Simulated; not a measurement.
System: interstitial H in theta Al2O3 (charge state +1). The step: several atoms move together, H the farthest; the atom moves 2.52 Å along (0.00, 0.00, 0.45) of the unit cell; the moving atom starts with neighbours O at 1.11, O at 1.32 Å and ends with O at 1.05, O at 1.54 Å. DFT values are from the program (plane-wave PAW, 420 eV unless said) in a cell of 120 host sites, spin-restricted, static, with no finite-size correction. The host's phase is taken as given; its stability against other phases was not computed. The charge state is imposed; whether it is stable for some Fermi level was not computed. Sites that were not tried may lie lower. For the PBE band: the check of the saddle point's order was inconclusive.

```
Level                                                              Forward barrier (eV)  Cost of the band or of the saddle's single point
-----------------------------------------------------------------  --------------------  ------------------------------------------------
CHGNet universal potential (has no charge state), its own band                     0.91                                                 -
PBE, the Γ point alone, band relaxed                                               1.62                           roughly 50 core-minutes
PBE, a 2×2×2 k-point mesh shifted by half a step, same geometries                  1.62                       very roughly 3 core-minutes
r2SCAN at 500 eV, the Γ point alone, same geometries                               1.63                           roughly 80 core-seconds
```

The program is an electronic-structure code.
